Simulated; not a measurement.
**Convergence study of the k-point mesh at a smearing width of 0.02 eV for RuAl (P4mm, 2 atoms in the cell)**

```xyz
2
Lattice="2.9750 0.0000 0.0000 0.0000 2.9750 0.0000 0.0000 0.0000 2.9750" Properties=species:S:1:pos:R:3 pbc="T T T"
Al     1.4875     1.4875     1.5375
Ru     0.0000     0.0000     0.0000
```

Method: PBE (plane waves, PAW).

Base settings: basis.ecutwfc = 420 eV; kpoints.mp_grid.grid = 11 11 11; hamiltonian.xc = pbe; hamiltonian.pseudopotentials = {kind: paw} (the program's default PAW files); scf.occupations.method = fermi_dirac; scf.occupations.width = 0.1 eV.

In this ladder: scf.occupations.width = 0.02 eV.

Only quantities that move along the ladder and can be compared are tabulated.

The count of work is k-points × plane waves × bands × iterations; it is no time. 

The starting cell has typed, rounded lattice constants, without a prior relaxation at this level. Its lattice was rescaled by up to half a per cent. One atom was moved a little off its site on purpose. Spin polarisation is off. In the base run, with a pressure of about 7 GPa the cell is away from its equilibrium volume at this level. The program's pressure includes its estimate of the finite-basis (Pulay) stress.

| kpoints.mp_grid.grid | free energy less the last step's (meV/atom) | pressure (GPa) | count of work / last |
|---|---|---|---|
| 4 4 4 | -132.91 | 4.08 | 0.012 |
| 5 5 5 | 45.36 | 7.10 | 0.012 |
| 6 6 6 | 1.73 | 6.39 | 0.027 |
| 7 7 7 | -3.93 | 6.42 | 0.027 |
| 8 8 8 | 19.27 | 6.79 | 0.051 |
| 10 10 10 | -1.53 | 6.50 | 0.086 |
| 12 12 12 | -3.54 | 6.33 | 0.13 |
| 15 15 15 | -2.10 | 6.40 | 0.20 |
| 21 21 21 | -1.00 | 6.43 | 0.49 |
| 26 26 26 | 0.00 | 6.43 | 1.0 |

Coarsest kpoints.mp_grid.grid that holds the pressure within 0.2 GPa of the last step, with all finer ones: 10 10 10, at 0.086 of the last step's count of work; the step before is off by 0.37 GPa.

Coarsest kpoints.mp_grid.grid that holds the free energy within 5 meV/atom of the last step, with all finer ones: 10 10 10, at 0.086 of the last step's count of work; the step before is off by 19 meV/atom.

Keys are those of the program.
